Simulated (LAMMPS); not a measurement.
Simulation of a melt of Ni (fcc), 108 atoms, cooled from 2590 K to 300 K at 1e+13 K/s, at zero pressure.

Computed with MD with a machine-learned potential, pair style snap, file Ni_Zuo_JPCA2020.quadratic.snap (LAMMPS).

state found: crystallised, with defects (about a third of the atoms have fewer than 12 neighbours), so density and enthalpy aren't those of perfect fcc Ni
density: 8.64 g/cm³ (one sample)
volume per atom: 11.3 Å³ (one sample)
enthalpy per atom: -5.654 eV (one sample)
first peak of g(r): 2.49 Å, height 8.5
coordination number: 11.7 (counted to 3.06 Å)
most common Ni-Ni-Ni angle: in the 3° bin centred on 58.5° (mean of all 97°)
energy above the crystal at 0 K: 0.048 eV/atom
cost: about 50 core-minutes (a rough figure)

Potential: file Ni_Zuo_JPCA2020.quadratic.snap of the LAMMPS distribution; its header cites Y. Zuo, C. Chen, X, Li, Z. Deng, Y. Chen, J. Behler, G. Csányi, A. V. Shapeev, A. P. Thompson, M. A. Wood, S. P. Ong, "Performance and Cost Assessment of Machine Learning Interatomic Potentials" J. Phys. Chem. A 124, 4, 731-745 (2020).

Caution: the cell keeps the atom count and shape of the starting crystal, which eases freezing.

```csv
T (K),potential energy (eV/atom)
2552,-5.1627
2476,-5.1825
2399,-5.1977
2323,-5.2084
2246,-5.2342
2170,-5.2397
2094,-5.2554
2018,-5.2783
1941,-5.2950
1865,-5.3165
1788,-5.3223
1712,-5.3512
1636,-5.3611
1560,-5.3755
1483,-5.5054
1407,-5.5233
1330,-5.5350
1254,-5.5478
1178,-5.5605
1102,-5.5778
1025,-5.5872
948.8,-5.6017
872.5,-5.6140
796.2,-5.6236
719.8,-5.6335
643.5,-5.6454
567.2,-5.6565
490.8,-5.6669
414.5,-5.6765
338.2,-5.6880
```

```csv
angle (°),"probability per degree, Ni-Ni-Ni"
49.50,0.0000
52.50,0.0004
55.50,0.0114
58.50,0.0499
61.50,0.0470
64.50,0.0115
67.50,0.0009
70.50,0.0000
73.50,0.0000
76.50,0.0000
79.50,0.0001
82.50,0.0011
85.50,0.0079
88.50,0.0220
91.50,0.0209
94.50,0.0075
97.50,0.0011
100.5,0.0001
103.5,0.0004
106.5,0.0019
109.5,0.0043
112.5,0.0059
115.5,0.0166
118.5,0.0348
121.5,0.0320
124.5,0.0127
127.5,0.0022
130.5,0.0002
133.5,0.0000
136.5,0.0001
139.5,0.0008
142.5,0.0034
145.5,0.0069
148.5,0.0061
151.5,0.0024
154.5,0.0005
157.5,0.0001
160.5,0.0000
163.5,0.0000
166.5,0.0001
169.5,0.0007
172.5,0.0037
175.5,0.0093
178.5,0.0065
```
